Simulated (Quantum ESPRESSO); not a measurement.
## Short convergence ladders for BW₂ (I4, 6 atoms in the cell)

```
BW2
1.0
    2.76967    -2.76967     2.37102
    2.76967     2.76967     2.37102
   -2.76967    -2.76967     2.37102
B W
2 4
Direct
  0.00000   0.26054   0.26054
  0.00000   0.75000   0.75000
  0.50000   0.82969   0.67031
  0.50000   0.17031   0.32969
  0.84062   0.32969   0.82969
  0.15938   0.67031   0.17031
```

Base method: PBEsol, GBRV 1.5 ultrasoft (PBESOL) pseudopotentials (plane waves; Quantum ESPRESSO).

Base settings: ecutwfc = 40 Ry; ecutrho = 320 Ry; occupations = smearing; smearing = gauss; degauss = 0.0073499 Ry; potentials = {B: b_pbesol_v1.4.uspp.F.UPF, W: w_pbesol_v1.2.uspp.F.UPF}; K_POINTS = automatic 3 3 3 0 0 0; conv_thr = 1e-09 Ry.

The count of work is k-points × plane waves × bands × iterations; it is no time. Core times come from one kind of shared machine, to one figure; runs under 30 s give none.

**The cutoff for other potential files**

Level: DFT, PBEsol, plane waves, SSSP 1.1.2 precision (PBE) pseudopotentials.

In this ladder: pseudopotentials = {B: B_pbe_v1.01.uspp.F.UPF, W: W_pbe_v1.2.uspp.F.UPF}; input_dft = pbesol. Moved along: ecutrho.

The second cell is the first with its lattice scaled by 0.98.

The mesh stays at the base's, so the ladder's end is converged at best in this setting alone.

Only quantities that move along the ladder and can be compared are tabulated.

| ecutwfc | free energy less the last step's (meV/atom) | energy of the compressed cell less the first (meV/atom) | pressure (GPa) | largest difference of a force vector from the last step's (eV/Å) | count of work / last | core time / last (rough) |
|---|---|---|---|---|---|---|
| 22 Ry | 435.08 | 61.36 | -33.60 | 0.030 | 0.088 | – |
| 28 Ry | 152.27 | 49.86 | -0.57 | 0.006 | 0.13 | – |
| 35 Ry | 115.70 | 49.89 | -3.56 | 0.005 | 0.18 | 0.2 |
| 42 Ry | 46.61 | 48.22 | -3.33 | 0.003 | 0.25 | 0.2 |
| 50 Ry | 13.11 | 48.10 | -1.28 | 0.002 | 0.33 | 0.3 |
| 60 Ry | 7.52 | 48.09 | -0.69 | 0.001 | 0.43 | 0.3 |
| 75 Ry | 2.46 | 47.97 | -0.81 | 0.000 | 0.55 | 0.4 |
| 100 Ry | 0.00 | 47.97 | -0.63 | 0.000 | 1.0 | 1 |

Coarsest ecutwfc that holds the forces within 0.01 eV/Å of the last step, with all finer ones: 28 Ry, at 0.13 of the last step's count of work; the step before is off by 0.030 eV/Å.

Coarsest ecutwfc that holds the energy of the compressed cell less the first within 0.5 meV/atom of the last step, with all finer ones: 42 Ry, at 0.25 of the last step's count of work and about 0.2 of the last step's time; the step before is off by 1.9 meV/atom.

Coarsest ecutwfc that holds the free energy within 5 meV/atom of the last step, with all finer ones: 75 Ry, at about 0.4 of the last step's time; the step before is off by 7.5 meV/atom.

Two neighbours can agree and both be off: 28 Ry and 35 Ry almost coincide in the energy of the compressed cell less the first, yet lie about 1.9 meV/atom from the last step.

At the lowest cutoff the pressure lies 33.0 GPa under the last step's, the usual sign of Pulay stress in an incomplete plane-wave basis.

**The density cutoff**

The mesh stays at the base's, so the ladder's end is converged at best in this setting alone.

Only quantities that move along the ladder and can be compared are tabulated.

| ecutrho | free energy less the last step's (meV/atom) | pressure (GPa) | largest difference of a force vector from the last step's (eV/Å) | core time / last (rough) |
|---|---|---|---|---|
| 80 Ry | -8.69 | -3.73 | 0.036 | – |
| 120 Ry | -0.48 | -4.06 | 0.006 | – |
| 160 Ry | -0.03 | -4.08 | 0.002 | – |
| 200 Ry | 0.03 | -4.09 | 0.001 | – |
| 240 Ry | 0.00 | -4.08 | 0.000 | – |
| 320 Ry | -0.01 | -4.08 | 0.000 | 0.3 |
| 400 Ry | 0.00 | -4.08 | 0.000 | 0.4 |
| 480 Ry | 0.00 | -4.08 | 0.000 | 0.3 |
| 640 Ry | 0.00 | -4.08 | 0.000 | 1 |

Coarsest ecutrho that holds the forces within 0.005 eV/Å of the last step, with all finer ones: 160 Ry; the step before is off by 0.006 eV/Å.

Coarsest ecutrho that holds the free energy within 2 meV/atom of the last step, with all finer ones: 120 Ry; the step before is off by 8.7 meV/atom.

Coarsest ecutrho that holds the pressure within 0.1 GPa of the last step, with all finer ones: 120 Ry; the step before is off by 0.35 GPa.

On the base run: the starting cell comes from a database of computed structures (which also holds hypothetical and non-ambient phases and stackings), without a prior relaxation at this level. Its lattice was rescaled by up to half a per cent. One atom was moved a little off its site on purpose. Spin polarisation is off. The base run's pressure of about -4 GPa, at 40 Ry, doesn't show that the cell is far from its equilibrium volume: with the other potential files the pressure goes from -3.33 GPa at 42 Ry to -0.63 GPa at 100 Ry, so much of it may be Pulay stress. Without a gap this mesh is coarse (it stands for a supercell whose shortest vector is 14 Å).
